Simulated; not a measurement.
Start of a relaxation of rock-salt BaO (1 1 1) on silicon (1 1 1) (film strained to the substrate, faces as cut), prepared with a machine-learned potential:

```
CELL_PARAMETERS angstrom
      3.86787     0.00000     0.05878
      1.93394     3.34968     0.08394
     -0.53292    -0.65150    29.30940
ATOMIC_POSITIONS crystal
  Si 0.15110 0.00176 0.07590
  Si 0.81635 0.66761 0.04820
  Si 0.49897 0.34038 0.18382
  Si 0.16438 0.00554 0.15686
  Si 0.83814 0.67962 0.29136
  Si 0.50482 0.34478 0.26450
  Si 0.16506 0.01936 0.39899
  Si 0.83348 0.68438 0.37196
  Si 0.45993 0.36670 0.50720
  Si 0.13782 0.03098 0.47957
  Ba 0.10001 0.03654 0.61180
  Ba 0.42038 0.37981 0.72432
  Ba 0.75056 0.71402 0.83760
  Ba 0.09221 0.04552 0.95259
  O  0.43363 0.37111 0.56518
  O  0.75665 0.71274 0.67338
  O  0.08450 0.04832 0.78696
  O  0.41781 0.38304 0.90125
```

The numbers are results of PBE (plane waves to 420 eV, PAW), not measurements. No spin–orbit coupling; the runs are not spin-polarised. Its k-point mesh 7×7×1, Fermi–Dirac width 0.05 eV.

Held fixed: cell quantities a, b, gamma; free forces relaxed under 0.04 eV/Å.

Question: What does it relax into, and how much energy is released?

Answer: The energy falls by 0.154 eV, and the end is trigonal (P3m1) to within the small residues that the relaxation leaves, for which a tight symmetry search finds only Cm.

```
CELL_PARAMETERS angstrom
      3.86778    -0.00011     0.06491
      1.93372     3.34943     0.09756
     -0.48072    -0.55295    28.93130
ATOMIC_POSITIONS crystal
  Si 0.12745 0.02732 0.07296
  Si 0.79398 0.69412 0.04256
  Si 0.46106 0.36071 0.18168
  Si 0.12774 0.02746 0.15447
  Si 0.79467 0.69406 0.29076
  Si 0.46138 0.36080 0.26354
  Si 0.12777 0.02764 0.39970
  Si 0.79452 0.69437 0.37260
  Si 0.46072 0.36124 0.50961
  Si 0.12741 0.02800 0.48156
  Ba 0.12762 0.02759 0.61449
  Ba 0.46029 0.36104 0.72748
  Ba 0.79330 0.69448 0.84020
  Ba 0.12642 0.02787 0.95304
  O  0.46037 0.36133 0.56776
  O  0.79329 0.69508 0.67333
  O  0.12725 0.02801 0.78631
  O  0.46058 0.36111 0.89940
```
